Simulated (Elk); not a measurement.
Input and output of a self-consistent single point for MgPd (P4mm, 2 atoms in the cell) (Elk).

Method: LDA (PW92), all-electron FP-LAPW, Elk's shipped species files, APW+lo basis with extra local orbitals run with Elk.

```
CELL_PARAMETERS angstrom
      3.13960     0.00000     0.00000
      0.00000     3.13960     0.00000
      0.00000     0.00000     3.13960
ATOMIC_POSITIONS crystal
  Mg 0.00000 0.00000 0.01593
  Pd 0.50000 0.50000 0.50000
```

Reference input (self-consistent single point, DFT, LDA (PW92), all-electron FP-LAPW, Elk's shipped species files, APW+lo basis with extra local orbitals): xctype = 3; rgkmax = 7.5; stype = 3; swidth = 0.00367493 Ha; ngridk = 5 5 5; gmaxvr = 14 1/bohr; nxlo = 2; lorbcnd = true; lmaxi = 3. This run's input differs from it in these lines:

```diff
@@ -27,2 +27,8 @@
 
+epspot
+  3.7e-16
+
+epsengy
+  3.7e-14
+
 scale
```

Output (repeated stretches shortened):

```
│ Self-consistent loop started │
│ Loop number : 1 │
 total energy                :     -5217.63477386
│ Loop number : 2 │
 total energy                :     -5218.93678413
RMS change in Kohn-Sham potential (target) :   0.3931905645     (  0.3700000000E-15)
Absolute change in total energy (target)   :    1.302010266     (  0.3700000000E-13)
│ Loop number : 3 │
 total energy                :     -5232.85454549
RMS change in Kohn-Sham potential (target) :   0.1690988867     (  0.3700000000E-15)
Absolute change in total energy (target)   :    14.24326393     (  0.3700000000E-13)
│ Loop number : 4 │
   [... lines left out ...]
Absolute change in total energy (target)   :   0.8301867638E-08 (  0.3700000000E-13)
│ Loop number : 198 │
 total energy                :     -5241.91446608
RMS change in Kohn-Sham potential (target) :   0.1624037569E-08 (  0.3700000000E-15)
Absolute change in total energy (target)   :   0.1420085027E-07 (  0.3700000000E-13)
│ Loop number : 199 │
 total energy                :     -5241.91446609
RMS change in Kohn-Sham potential (target) :   0.1609318983E-08 (  0.3700000000E-15)
Absolute change in total energy (target)   :   0.1110765879E-07 (  0.3700000000E-13)
│ Loop number : 200 │
Reached self-consistent loops maximum

Energies :
 Fermi                       :     0.254664149657
 total energy                :     -5241.91446604

Density of states at Fermi energy :    18.92333002
 (states/Hartree/unit cell)

Estimated indirect band gap :   0.1159996962E-01
 from k-point     13 to k-point      9
Estimated direct band gap   :   0.8148303291E-01
 at k-point     15

Charges :
 core                        :    30.00000000
 valence                     :    28.00000000
 interstitial                :    2.190058467
 muffin-tins (core leakage)
  species :    1 (Mg)
   atom    1                 :    10.60759557     (  0.6661338148E-15)
  species :    2 (Pd)
   atom    1                 :    45.20234596     (  0.3654555769E-08)
 total in muffin-tins        :    55.80994153
 total calculated charge     :    58.00109200
 total charge                :    58.00000000
 error                       :   0.1091995995E-02

│ Self-consistent loop stopped │
```

The run ended unconverged after 200 iterations, since its targets lie below the rounding noise of double precision; the total energy had long settled to about 1e-7 Ha. MgPd is a metal, as the density of states at the Fermi energy shows: the printed gaps are only spacings between levels on the coarse k-mesh. 

The starting cell comes from a database of computed structures (which also holds hypothetical and non-ambient phases and stackings), without a prior relaxation at this level. Its lattice was rescaled by up to half a per cent. One atom was moved a little off its site on purpose. Values depend on the basis (sphere radii, cutoffs, local orbitals), which need not be converged.

Cost on one core of a shared machine: roughly 2 min.
